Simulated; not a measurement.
# How the smallest direct gap on the k points sampled of PbS (model structure, started from the CdTe type, Fm-3m, No. 225, 6 atoms in the cell) moves with the method

No measured value is used here.

```json
[
 {"level (code)": "LDA", "value (eV)": "[?]", "cell (Å³/atom)": "24.98"},
 {"level (code)": "PBEsol", "value (eV)": "0.19", "cell (Å³/atom)": "25.71"},
 {"level (code)": "PBE-D3(BJ)", "value (eV)": "0.36", "cell (Å³/atom)": "26.12"},
 {"level (code)": "r²SCAN", "value (eV)": "0.69", "cell (Å³/atom)": "26.66"},
 {"level (code)": "r²SCAN+rVV10", "value (eV)": "[?]", "cell (Å³/atom)": "26.22"},
 {"level (code)": "G0W0@PBEsol", "value (eV)": "0.51", "cell (Å³/atom)": "25.74"}
]
```

Q: Some entries are withheld; supply them.

A: 
- LDA, value (eV): 0.06
- r²SCAN+rVV10, value (eV): 0.59

Computed values are for a static lattice. Spin–orbit coupling is included only where a level's name says +SOC; with heavier elements it mostly lowers gaps and can invert bands.  G0W0@PBEsol: filled d or f shells below the valence bands can shift G0W0 gaps through exchange with them, which wasn't tested here. G0W0@PBEsol: the correction to the complete basis was taken at k points off the band edges. G0W0@PBEsol: a quasiparticle level at a band edge is in doubt. Values are at the level's own relaxed cell; G0W0@PBEsol at the PBEsol cell. Cutoffs differ between the levels. The program's density-functional and Hartree–Fock values are scalar-relativistic unless marked +SOC, with PAW data made under PBE.

A model structure was made by putting elements into a prototype or built by hand; here it ended with the formula and space group of a phase in our tables.
